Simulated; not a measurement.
Worked sum: energy of one form of MgTe over another

Subject: the energy of one form of MgTe over another. The value is E(A) − E(B), in meV per atom.

A: MgTe (wurtzite, P6₃mc), 4 atoms in the cell. Conventional cell: a = 4.609 Å, b = 4.609 Å, c = 7.498 Å, α = 90.00°, β = 90.00°, γ = 120.00°.

B: MgTe (zinc blende, F-43m), 2 atoms in the cell. Conventional cell: a = 6.5093 Å, b = 6.5093 Å, c = 6.5093 Å, α = 90.00°, β = 90.00°, γ = 90.00°.

Setting: static, neutral cells (PAW) whose structures rest at the PBE level. The program runs with its default PAW set. Other levels take these structures. The lattices are those relaxed with PBE, so at other levels the solids can be strained, which adds to the spread. A dispersion term (D3(BJ), or D4 for r2SCAN) was computed beside these levels and is taken off wherever the name lacks it. Spin-orbit coupling is left out.

Total energies of the cells in eV, at zero smearing width. They compare only within one column; the weights balance every element.

```
cell                   atoms  weight           PBE        PBEsol
---------------------  -----  ------  ------------  ------------
A: MgTe (wurtzite)         4      +1  -17811.05155  -17630.41868
B: MgTe (zinc blende)      2      −2   -8905.52364   -8815.20599
```

PBE: (-17811.05155) − 2 × (-8905.52364) = -0.004 eV; dividing by 4 atoms gives -1 meV/atom.

PBEsol: (-17630.41868) − 2 × (-8815.20599) = -0.007 eV; dividing by 4 atoms gives -2 meV/atom.
